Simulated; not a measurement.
Base system: BeS in the zinc blende structure (space group F-43m, No. 216; a = 4.8761 Å). Axes: x, y, z lie along the cube axes.

Perturbation: a pure shear with ε_xy = ε_yx = 0.0029; the atoms relax in the strained cell.

All numbers come from Kohn–Sham DFT with the PBE functional, run with PAW and 420 eV plane waves, no SOC.

Give the band edges at the high-symmetry points of the new zone, measured from its valence-band maximum.


```json
[
 {"point": "Γ", "valence edge (eV)": "0.00", "conduction edge (eV)": "5.60"},
 {"point": "X", "valence edge (eV)": "-2.57", "conduction edge (eV)": "3.12"},
 {"point": "F₂", "valence edge (eV)": "-2.19", "conduction edge (eV)": "4.33"},
 {"point": "Σ₀", "valence edge (eV)": "-2.19", "conduction edge (eV)": "4.33"},
 {"point": "Y₀", "valence edge (eV)": "-2.14", "conduction edge (eV)": "4.38"},
 {"point": "U₀", "valence edge (eV)": "-2.14", "conduction edge (eV)": "4.38"},
 {"point": "R", "valence edge (eV)": "-1.04", "conduction edge (eV)": "5.36"},
 {"point": "W", "valence edge (eV)": "-3.29", "conduction edge (eV)": "6.43"},
 {"point": "S", "valence edge (eV)": "-1.01", "conduction edge (eV)": "5.41"},
 {"point": "T", "valence edge (eV)": "-2.61", "conduction edge (eV)": "3.12"}
]
```

The gap is 3.12 eV, indirect, Γ → X.

Stability against distortions was not tested. k-point labels follow each cell's own Brillouin zone.
